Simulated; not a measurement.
# Step by step: formation energy of CeTaN3 (R3c) from the elements

This concerns the formation energy of CeTaN3 (R3c) from the elements. Reaction: Ce (fcc) + Ta (bcc) + 3/2 N2 (gas) → CeTaN3 (R3c). A negative value means that the right-hand side lies lower. The value is per atom of the solid.

CeTaN3 (R3c), 10 atoms in the cell; this is a structure built by hand that this text hasn't matched to a measured one; spin state with PBE: no moments. Conventional cell: a = b = 5.676 Å, c = 14.051 Å, α = β = 90.00°, γ = 120.00°.

Setting: static, neutral cells (PAW) whose structures rest at the PBE level. The program runs with its default PAW set. Other levels take these structures. The lattices are those relaxed with PBE, so at other levels the solids can be strained. A dispersion term (D3(BJ), or D4 for r2SCAN) was computed beside these levels and is taken off wherever the name lacks it. The runs are scalar-relativistic, without spin-orbit coupling. The fcc Ce reference carries no moments, like the dense α phase, and not the γ phase of room temperature with its local 4f moments. Runs with 4f elements can settle in higher electronic states, so these values are less sure.

Total energies of the cells in eV, at zero smearing width. They compare only within one column; the weights balance every element.

| cell | atoms | weight | r2SCAN |
|---|---|---|---|
| CeTaN3 (R3c) | 10 | +1 | -35392.10409 |
| Ce (fcc) | 1 | −2 | -6589.68537 |
| Ta (bcc) | 1 | −2 | -9944.31688 |
| N2 (gas) | 2 | −3 | -769.61785 |

r2SCAN: (-35392.10409) − 2 × (-6589.68537) − 2 × (-9944.31688) − 3 × (-769.61785) = -15.246 eV; dividing by 10 atoms gives -1.52 eV/atom.

What follows from the r2SCAN value: A formula unit of CeTaN3 has 5 atoms, so it forms with -1.5246 × 5 = -7.623 eV, or -735.5 kJ/mol at 96.485 kJ/mol per eV.
